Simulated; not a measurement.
Input of the mobility step, PBEsol, finite-displacement electron-phonon coupling, linearised Boltzmann equation, C (Fd-3m). Condition of this run: hydrostatic pressure 50 GPa (the target of the relaxation).

Input:
```
crystal:
  lattice:
    - [0.0, 1.7222521677, 1.7222521677]
    - [1.7222521677, 0.0, 1.7222521677]
    - [1.7222521677, 1.7222521677, 0.0]
  atoms:
    - { symbol: C, position: [0.0, 0.0, 0.0] }
    - { symbol: C, position: [0.25, 0.25, 0.25] }
kpoints:
  mp_grid: { grid: [8, 8, 8] }
hamiltonian:
  xc: pbesol
  pseudopotentials: { kind: paw }
scf:
  occupations: { method: fixed }
phonons:
  supercell: [4, 4, 4]
  carrier_mobility: { temperatures: [150, 200, 250, 300, 350, 400, 500, 600] }
```

An excerpt of its output:

```
--- Carrier mobility (electrons): potentials and phonons of a 4×4×4 supercell ---
  scattering by the run's harmonic phonons alone; scattering by impurities, by other carriers and their screening is left out, and so is spin–orbit coupling
  band edge at 19.5060 eV
  valley at (0.0000 0.3689 0.3689), 6 points alike, 0.00 meV above the edge
  a displaced site's charge and quadrupole, each over the dielectric constant: up to 0.000 e and 0.195 e·Å; the charges' sum missed by 0.137 e
  the run chose the mesh 122×122×122 (1.4 steps from a valley's bottom to the thermal energy of 150 K, as the couplings on a denser one leave too little of the memory); type phonons.carrier_mobility.mesh for another
  mobility, cm²/(V·s), of a tensor a third of its trace; what the velocities' spread within the cells of the mesh adds; mean energy transported, in kT; Lorenz number, in (k/e)²:
           mesh  steps/k_T     T (K)         cm⁻³     solution         MRTA        SERTA  in cells    energy    Lorenz
    122×122×122       1.41    150.00          few     5.4531e3     5.4302e3     5.3418e3    8.61 %     1.961     1.919
    122×122×122       1.63    200.00          few     3.4287e3     3.4163e3     3.3594e3    6.50 %     1.961     1.884
    122×122×122       1.83    250.00          few     2.3694e3     2.3612e3     2.3228e3    5.21 %     1.950     1.803
    122×122×122       2.00    300.00          few     1.7181e3     1.7122e3     1.6860e3    4.34 %     1.931     1.682
    122×122×122       2.16    350.00          few     1.2793e3     1.2748e3     1.2568e3    3.70 %     1.903     1.546
    122×122×122       2.31    400.00          few     9.7023e2     9.6675e2     9.5444e2    3.23 %     1.871     1.418
    122×122×122       2.58    500.00          few     5.8593e2     5.8377e2     5.7798e2    2.59 %     1.801     1.231
    122×122×122       2.83    600.00          few     3.7707e2     3.7573e2     3.7289e2    2.19 %     1.738     1.140
       61×61×61       0.71    150.00          few     5.9872e3     5.9559e3     5.9664e3   33.39 %     1.851     1.891
       61×61×61       0.82    200.00          few     3.6390e3     3.6231e3     3.6254e3   25.96 %     1.884     1.886
       61×61×61       0.91    250.00          few     2.4664e3     2.4565e3     2.4560e3   21.07 %     1.896     1.814
       61×61×61       1.00    300.00          few     1.7659e3     1.7590e3     1.7577e3   17.59 %     1.893     1.694
       61×61×61       1.08    350.00          few     1.3035e3     1.2985e3     1.2971e3   15.00 %     1.878     1.556
       61×61×61       1.16    400.00          few     9.8284e2     9.7905e2     9.7782e2   13.06 %     1.854     1.426
       61×61×61       1.29    500.00          few     5.8955e2     5.8728e2     5.8669e2   10.42 %     1.792     1.234
       61×61×61       1.41    600.00          few     3.7822e2     3.7683e2     3.7666e2    8.78 %     1.733     1.142
  SERTA leaves out what is scattered into a state
  not converged in the mesh: from the mesh of half the divisions the mobility moves by up to 9.80 %; 8.6 % of it stand in the velocities' spread within the cells; MRTA moves by up to 9.68 %; SERTA moves by up to 11.69 % and is not to be used
  the changes of the potential over all sites missed a rigid shift's by 0.00 % (the site terms' by 0.37 %)
  the long waves of the potentials, up to 0.790 1/Å, are read off 3 elongated supercells
  the phonons are corrected at the wavevectors of the elongated supercells: the repeat alone misses a frequency there by up to 2.78 %, and what leaves one of them out by up to 1.77 %
```

Scattering by harmonic phonons alone: no impurities, screening or carrier-carrier scattering, bands fixed at 0 K. From a coarser fine mesh the values given move by up to 9.8 % (at 150 K), so they are not converged in the mesh. The mesh was bound by memory.
